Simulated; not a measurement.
A set of related cells and their band gap.

Cell A: Si (diamond, Fd-3m), 2 atoms in the cell, k-point mesh 10×10×10 on the run's own vectors.
```xyz
2
Lattice="0.0000 2.7218 2.7218 2.7218 0.0000 2.7218 2.7218 2.7218 0.0000" Properties=species:S:1:pos:R:3 pbc="T T T"
Si     4.0828     4.0828     4.0828
Si     2.7218     2.7218     2.7218
```

Cell B: AlP (zinc blende, F-43m), 2 atoms in the cell, k-point mesh 10×10×10 on the run's own vectors.
```xyz
2
Lattice="0.0000 2.7393 2.7393 2.7393 0.0000 2.7393 2.7393 2.7393 0.0000" Properties=species:S:1:pos:R:3 pbc="T T T"
Al     0.0000     0.0000     0.0000
P      4.1089     4.1089     4.1089
```

Cell C: MgS (zinc blende, F-43m), 2 atoms in the cell, k-point mesh 10×10×10 on the run's own vectors.
```yaml
crystal:
  lattice:
    - [0.00000, 2.83160, 2.83160]
    - [2.83160, 0.00000, 2.83160]
    - [2.83160, 2.83160, 0.00000]
  atoms:
    - { symbol: Mg, position: [0.00000, 0.00000, 0.00000] }
    - { symbol: S, position: [0.75000, 0.75000, 0.75000] }
```

Cell D: NaCl (zinc blende, F-43m), 2 atoms in the cell; this is a structure built by hand that this text hasn't matched to a measured one, k-point mesh 10×10×10 on the run's own vectors.
```
NaCl
1.0
    0.00000     3.08585     3.08585
    3.08585     0.00000     3.08585
    3.08585     3.08585     0.00000
Cl Na
1 1
Direct
  0.25000   0.25000   0.25000
  0.00000   0.00000   0.00000
```

Plane-wave PAW calculations with the program, its default PAW set, cutoff 500 eV. The structures are at rest with r2SCAN. Neutral cells; Fermi-Dirac smearing of at most 0.05 eV in the solids, energies taken to zero width. A dispersion term ran beside these levels; it doesn't touch the electrons. Gaps are highest filled to lowest empty Kohn-Sham level on the run's k-point mesh, states of defects and surfaces included; edges off the mesh make the true gap smaller, and under 0.08 eV counts as none.

Give the band gap (eV) at the level r2SCAN, cell by cell.


```json
[
 {"system": "A", "r2SCAN": "0.78 (indirect)"},
 {"system": "B", "r2SCAN": "1.93 (indirect)"},
 {"system": "C", "r2SCAN": "4.14 (direct)"},
 {"system": "D", "r2SCAN": "5.56 (direct)"}
]
```

With r2SCAN the value is lowest for A and highest for D.
